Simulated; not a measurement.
InP under load (space group Imm2), PBEsol with spin-orbit coupling, rigid bands. Condition of this run: uniaxial stress along [110] of 1 GPa (compression positive) (the target of the relaxation). Band gap 0.52 eV, N_c = 3.03e17 cm⁻³ and N_v = 1.01e19 cm⁻³ at 300 K, conductivity masses along z (a = (-0.02, 2.92, 2.96) Å; b = (2.92, -0.02, 2.96) Å; c = (2.91, 2.91, 0.00) Å) of 0.0602 mₑ (electrons) and 0.545 mₑ (holes). Take k_BT = 0.02585 eV.

Q: What thermal injection velocity √(2k_BT/πm) limits a ballistic channel along the direction named?

A: 2.19e7 cm/s for electrons and 7.29e6 cm/s for holes, a ratio of √(m_h/m_e) = 3.01, for dilute carriers.

Q: Find the intrinsic carrier density and the intrinsic Fermi level.

A: n_i = √(N_c N_v) exp(−E_g/2k_BT) = 1.75e18 × exp(−10.06) = 7.5e13 cm⁻³. The level lies (k_BT/2) ln(N_v/N_c) = 45 meV from mid-gap (positive towards the conduction band). Each 0.1 eV added to the gap lowers n_i by a factor of 6.9.

Q: A film of it is 8 nm thick, with its normal along the direction named. Estimate the confinement energies in an infinite well.

A: ħ²π²/(2m t²) = 0.376 eV·nm²/(m/mₑ × t²) gives 97.6 meV for electrons and 10.8 meV for holes, so the gap would widen to about 0.63 eV. Finite barriers and nonparabolic bands lower this, and with several valleys or bands the heaviest mass along the normal sets the lowest level, not this average.

Rigid bands with the computed gap; masses take one relaxation time for all states. PBEsol puts the gap of InP far too low and makes its electrons too light, so the real intrinsic density is smaller by orders of magnitude.
